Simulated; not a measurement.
System: GaAsO4 (P3₁21, No. 152). Method: PBEsol (plane waves, PAW).

Settings: plane-wave cutoff 520 eV, 6×6×4 k mesh (along the axes of the cell as run), scalar-relativistic PAW data made under PBE.

Cell (relaxed at this level):

GaAsO₄ has the trigonal space group P3₁21 (No. 152), Pearson symbol hP18. Conventional cell: a = b = 5.0062 Å, c = 11.4697 Å, α = β = 90.00°, γ = 120.00°. Ga on 3a is surrounded by 4 O at 1.835–1.842 Å (tetrahedral). As on 3b is coordinated by 4 O at 1.694–1.697 Å (tetrahedral). O1 on 6c is surrounded by 1 As at 1.697 Å and 1 Ga at 1.835 Å (bent). O2 on 6c sees 1 As at 1.694 Å and 1 Ga at 1.842 Å (bent). (Neighbours: up to the widest gap in distance over summed covalent radii, below 1.35, at either atom; cation-cation and far metal-metal contacts left out.)

Q: Give the computed Voigt–Reuss–Hill bulk modulus, polycrystal shear modulus (Hill average), Young modulus and Poisson ratio.

A: 
* **Voigt–Reuss–Hill bulk modulus**: 34.2 GPa
* **polycrystal shear modulus (Hill average)**: 20.8 GPa
* **Young modulus**: 51.9 GPa
* **Poisson ratio**: 0.247

Note: the relaxation could not lower the start's symmetry, so the cell can be a saddle point above a distorted one.

Elastic constants are with the ions relaxed.

Computed values are for the static lattice.

The result took roughly 2.3 core-hours.
